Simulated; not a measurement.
Take TaS2 in the CdI2 type structure (space group P-3m1, No. 164; layered, stacked along the Cartesian z axis) as the base.

```cif
data_S2Ta
_chemical_formula_sum 'Ta1 S2'
_space_group_name_H-M_alt 'P 1'
_space_group_IT_number 1
_cell_length_a 3.36644
_cell_length_b 3.36644
_cell_length_c 5.95434
_cell_angle_alpha 90.000
_cell_angle_beta 90.000
_cell_angle_gamma 120.000
loop_
_space_group_symop_operation_xyz
  'x, y, z'
loop_
_atom_site_label
_atom_site_type_symbol
_atom_site_fract_x
_atom_site_fract_y
_atom_site_fract_z
_atom_site_occupancy
Ta1 Ta 0.00000 0.00000 0.00000 1
S1 S 0.33333 0.66667 0.25511 1
S2 S 0.66667 0.33333 0.74489 1
```

Computed with r2SCAN+rVV10/PAW, no SOC.

For the base:

| Item | Value |
|---|---|
| Shortest interatomic distance | 2.467 Å |

One thing is altered: a free-standing slab of 2 layers (6 atoms, 3 a layer) is cut normal to the stacking axis, with 15 Å of vacuum and the in-plane cell relaxed.

### Question
Predict the new excess energy per area of both faces and shortest interatomic distance.

### Answer
The excess energy per area of both faces (slab less bulk energy over the cell's area: twice a surface energy) comes out as 0.4 J/m² (uncertain by up to 0.10 J/m²); the shortest interatomic distance stays essentially unchanged (2.467 Å against 2.466 Å).

Slab and bulk use different k-meshes, which limits the precision of the excess energy. Whether these cells are dynamically stable was not tested. The final runs are not spin-polarised. An odd electron count without spin: TaS2.
